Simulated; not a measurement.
Take Si in the diamond structure (space group Fd-3m, No. 227; a = 5.402 Å) as the base.

Level of theory: DFT with LDA, PAW potentials and a 420 eV plane-wave cutoff, scalar-relativistic without spin-orbit coupling.

For the base:

```
Item                    Result
-------------------  ---------
Smallest direct gap    2.53 eV
Pressure             -0.01 GPa
```

Modification: the cell is scaled by 1.0150 in all directions; the atoms relax in the strained cell.

### Question
Estimate the mean deformation potential ΔEg/Δln V of the indirect fundamental gap (Γ to a point near X) over this strain.

### Answer
The mean deformation potential ΔEg/Δln V of the indirect gap comes out as +1.7 eV: this gap widens on expansion.

### Question
Predict the new smallest direct gap.

### Answer
The smallest direct gap decreases by 0.048 eV to 2.49 eV.

### Question
How does this affect the pressure?

### Answer
The pressure drops by 3.916 GPa to -3.92 GPa.

Stability against distortions was not tested.
